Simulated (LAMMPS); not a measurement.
Melts of Cu (fcc) with 10 % of Cu sites Zr cooled to 300 K at several rates.

Computed with classical MD, pair style eam/fs, file CuZr_mm.eam.fs, run in LAMMPS.

```json
[
 {"cooling rate (K/s)": "1e+12", "energy above the crystal": "0.002 eV/atom", "state": "glass", "density": "8.19 g/cm³ (one sample)", "coordination number of Cu by Zr": "1.56 (counted to 3.82 Å)", "rough cost": "30 core-minutes"},
 {"cooling rate (K/s)": "1e+13", "energy above the crystal": "0.017 eV/atom", "state": "glass", "density": "8.18 g/cm³ (one sample)", "coordination number of Cu by Zr": "1.61 (counted to 3.70 Å)", "rough cost": "10 core-minutes"},
 {"cooling rate (K/s)": "1e+14", "energy above the crystal": "0.018 eV/atom", "state": "glass", "density": "8.17 g/cm³ (one sample)", "coordination number of Cu by Zr": "1.60 (counted to 3.90 Å)", "rough cost": "6 core-minutes"}
]
```

The crystal is the fcc solid solution that each run started from, not the stable phases of this composition. Glass and crystal are compared after relaxation at 0 K. The Zr arrangement differs between the runs, which shifts the crystal's energy by up to 0.004 eV/atom, so the small difference between the two fastest rates means little.

Costs are rough and include melting and analysis.
